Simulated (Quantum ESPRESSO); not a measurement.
Quantum ESPRESSO run on KTlO2 (R3m, 4 atoms in the cell): self-consistent single point.

Method of the run: LDA (PZ), GBRV 1.5 ultrasoft (LDA) pseudopotentials (plane waves; Quantum ESPRESSO).

```
CELL_PARAMETERS angstrom
      1.71813    -0.99196     6.07173
      0.00000     1.98392     6.07173
     -1.71813    -0.99196     6.07173
ATOMIC_POSITIONS crystal
  K  0.50274 0.50274 0.50274
  Tl 0.00000 0.00000 0.00000
  O  0.73208 0.73208 0.73208
  O  0.26792 0.26792 0.26792
```

Reference input (self-consistent single point, DFT, LDA (PZ), plane waves, GBRV 1.5 ultrasoft (LDA) pseudopotentials): ecutwfc = 40 Ry; ecutrho = 200 Ry; occupations = smearing; smearing = fd; degauss = 0.00147 Ry; potentials = {K: k_lda_v1.4.uspp.F.UPF, Tl: tl_lda_v1.2.uspp.F.UPF, O: o_lda_v1.2.uspp.F.UPF}; K_POINTS = automatic 5 5 5 0 0 0; conv_thr = 1e-10 Ry; mixing_beta = 0.3. This run's input differs from it in these lines:

```diff
@@ -21,3 +21,3 @@
 &electrons
-  conv_thr = 1.0d-10
+  conv_thr = 7.3e-03
   mixing_beta = 0.3
```

Output, abridged:

```
     Self-consistent Calculation

     iteration #  1     ecut=    40.00 Ry     beta= 0.30

     negative rho (up, down):  5.156E-02 0.000E+00

     total energy              =    -266.20647234 Ry
     estimated scf accuracy    <       0.97646181 Ry

     iteration #  2     ecut=    40.00 Ry     beta= 0.30

     negative rho (up, down):  5.293E-02 0.000E+00

     total energy              =    -266.42837559 Ry
     estimated scf accuracy    <       0.05437230 Ry

     iteration #  3     ecut=    40.00 Ry     beta= 0.30

     negative rho (up, down):  5.544E-02 0.000E+00

     total energy              =    -266.43477231 Ry
     estimated scf accuracy    <       0.02084085 Ry

     iteration #  4     ecut=    40.00 Ry     beta= 0.30

     negative rho (up, down):  5.682E-02 0.000E+00
     End of self-consistent calculation

     the Fermi energy is     7.8896 ev

!    total energy              =    -266.43645757 Ry
     estimated scf accuracy    <       0.00440868 Ry
     smearing contrib. (-TS)   =      -0.00000000 Ry
     internal energy E=F+TS    =    -266.43645757 Ry

     convergence has been achieved in   4 iterations

     negative rho (up, down):  5.682E-02 0.000E+00

     Forces acting on atoms (cartesian axes, Ry/au):

     atom    1 type  1   force =     0.00000000   -0.00000000   -0.00777961
     atom    2 type  2   force =     0.00000000    0.00000000    0.00162553
     atom    3 type  3   force =     0.00000000    0.00000000    0.01578069
     atom    4 type  3   force =     0.00000000    0.00000000   -0.00962661

     Total force =     0.020121     Total SCF correction =     0.048107
   [... lines left out ...]

     negative rho (up, down):  5.682E-02 0.000E+00
          total   stress  (Ry/bohr**3)                   (kbar)     P=       35.04
   0.00026342   0.00000000  -0.00000000           38.75        0.00       -0.00
   0.00000000   0.00026342   0.00000000            0.00       38.75        0.00
   0.00000000   0.00000000   0.00018782            0.00        0.00       27.63

   JOB DONE.
```

The run converged in 4 iterations. Against the reference run the free energy rises by 8.0 meV/atom, the pressure goes from -4.40 to 3.50 GPa, the largest force goes from 0.192 to 0.406 eV/Å and the gap on the mesh goes from 0.915 to 1.025 eV. The full log also holds: “SCF correction compared to forces is large: reduce conv_thr to get better values”.

The starting cell comes from a database of computed structures (which also holds hypothetical and non-ambient phases and stackings), without a prior relaxation at this level. Its lattice was rescaled by up to half a per cent. One atom was moved a little off its site on purpose. Spin-orbit coupling is off. The tightly converged reference run's pressure of -4.40 GPa shows that the cell is stretched beyond its equilibrium volume at this level; the positive pressure here comes from the loose conv_thr.
